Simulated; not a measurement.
Response to strain in HfN

Base system: HfN in the rock salt structure (space group Fm-3m, No. 225; a = 4.548 Å; relaxed with 0.1 eV smearing). Axes: x, y, z lie along the cube axes.

Strains are applied to the cell and any free atomic positions relax; under biaxial strain the out-of-plane vector relaxes too; under stress the whole cell relaxes.

Levels (PAW, earlier PAW set): PBE (420 eV, scalar-relativistic without spin-orbit coupling); r2SCAN (500 eV, no spin-orbit coupling).

The base cell above is that of PBE; each level relaxes its own structures.

Notes on the quantities. energy relative to the base: free energy F.

```json
[
 {"case": "biaxial strain −3.57 %, plane normal [001], relaxed out of plane", "energy relative to the base, PBE": "+69 meV/atom", "energy relative to the base, r2SCAN": "+72 meV/atom"},
 {"case": "biaxial strain −0.75 %, plane normal [001], relaxed out of plane", "energy relative to the base, PBE": "+2.7 meV/atom", "energy relative to the base, r2SCAN": "+2.8 meV/atom"},
 {"case": "isotropic strain −5.99 %", "energy relative to the base, PBE": "+0.381 eV/atom", "energy relative to the base, r2SCAN": "+0.401 eV/atom"},
 {"case": "isotropic strain −3.93 %", "energy relative to the base, PBE": "+153 meV/atom", "energy relative to the base, r2SCAN": "+161 meV/atom"},
 {"case": "isotropic strain +0.33 %", "energy relative to the base, PBE": "+0.9 meV/atom", "energy relative to the base, r2SCAN": "+1.0 meV/atom"},
 {"case": "uniaxial strain ε_xx = +4.07 %", "energy relative to the base, PBE": "+29 meV/atom", "energy relative to the base, r2SCAN": "+31 meV/atom"},
 {"case": "uniaxial strain ε_zz = +2.24 %", "energy relative to the base, PBE": "+9.6 meV/atom", "energy relative to the base, r2SCAN": "+10 meV/atom"},
 {"case": "strain tensor (xx, yy, zz, yz, xz, xy) = (−0.21, −1.08, +0.43, −1.55, −1.38, +0.69) %", "energy relative to the base, PBE": "+11 meV/atom", "energy relative to the base, r2SCAN": "+12 meV/atom"},
 {"case": "tensor shear ε_xz = −0.87 %", "energy relative to the base, PBE": "+1.3 meV/atom", "energy relative to the base, r2SCAN": "+1.4 meV/atom"},
 {"case": "uniaxial stress, 0.5 GPa tension along x", "energy relative to the base, PBE": "0.0 meV/atom", "energy relative to the base, r2SCAN": "0.0 meV/atom"},
 {"case": "tensor shear ε_xz = −1.37 %", "energy relative to the base, PBE": "+3.2 meV/atom", "energy relative to the base, r2SCAN": "+3.5 meV/atom"}
]
```

The two levels differ by at most about 20 meV/atom. They put the cases in the same order.

Beyond what the load breaks, stability against distortions was not tested. All final runs are without spin polarisation. An odd electron count without spin: HfN.
